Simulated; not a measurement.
Take Re in the hcp (Mg type) structure (space group P6_3/mmc, No. 194; a = 2.776 Å, c = 4.481 Å; relaxed with 0.1 eV smearing) as the base. Axes: x lies along a and z along c of the hexagonal cell.

Method: PBE/PAW, no SOC.

Strains are applied to the cell and any free atomic positions relax.

One change was made to it. Results:

```csv
quantity,base,after
energy relative to the base (free energy F),0 meV/atom,+3.9 meV/atom
shortest interatomic distance,2.755 Å,2.729 Å
```

Q: Name the change that was made.
A) tensor shear ε_xz = +1.43 %
B) tensor shear ε_xz = +2.00 %
C) tensor shear ε_xz = +1.14 %

A: C, tensor shear ε_xz = +1.14 %. For comparison, the energy relative to the base in the other runs: tensor shear ε_xz = +2.00 % gives +12 meV/atom; tensor shear ε_xz = +1.43 % gives +6.1 meV/atom.

No phonon test of stability was made. All final runs are without spin polarisation.
